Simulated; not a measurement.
# Sensitivity of a calculation on Bi2Te3 (P1, 5 atoms in the cell) to its settings

```yaml
crystal:
  lattice:
    - [2.20906, 1.27540, 10.75243]
    - [-2.20906, 1.27540, 10.75243]
    - [0.00000, -2.55081, 10.75243]
  atoms:
    - { symbol: Bi, position: [0.60597, 0.60129, 0.60110] }
    - { symbol: Bi, position: [0.39906, 0.40013, 0.39041] }
    - { symbol: Te, position: [0.77104, 0.78986, 0.78804] }
    - { symbol: Te, position: [0.21857, 0.21303, 0.22143] }
    - { symbol: Te, position: [0.00535, 0.99569, 0.99902] }
```

Base run A: the program with LDA (PW92), PAW files made with PBE, self-consistent single point.

Its settings: kpoints.mp_grid.grid = 4 4 4; hamiltonian.xc = lda; hamiltonian.pseudopotentials = {kind: paw} (the program's default PAW files); scf.occupations.method = gaussian; scf.occupations.width = 0.01 eV.

The starting cell comes from a database of computed structures (which also holds hypothetical and non-ambient phases and stackings), without a prior relaxation at this level. Its atoms were displaced at random from the sites of space group no. 166. Spin-orbit coupling is off in runs A and C. The program's pressure includes its estimate of the finite-basis (Pulay) stress.

A dash stands where there is no value to compare (another energy zero or no entropy term, no result, no spin, no clean gap, or a mesh too coarse for one). 

Runs:
- B: hamiltonian.pseudopotentials: {kind: paw} (the program's default PAW files) → {kind: paw_fr}; magnetization.noncollinear: default → true; magnetization.spin_orbit: default → true [LDA (PW92) with spin-orbit coupling]
- C: hamiltonian.pseudopotentials: {kind: paw} (the program's default PAW files) → {kind: paw_fr}; magnetization.noncollinear: default → true; magnetization.spin_orbit: default → false

| run | pressure (GPa) | largest force (eV/Å) | gap on the mesh (eV) |
|---|---|---|---|
| A | -2.45 | 0.231 | 0.52 |
| B | -1.99 | 0.249 | – |
| C | -2.45 | 0.231 | 0.52 |

Run B against A: The pressure goes from -2.45 to -1.99 GPa and the largest force goes from 0.231 to 0.249 eV/Å.

Run C against A: The pressure stays at -2.45 GPa, the largest force stays at 0.231 eV/Å and the gap on the mesh stays at 0.52 eV.

Left out of this page: 1 run of the series held back from this collection.

Keys are those of the program.
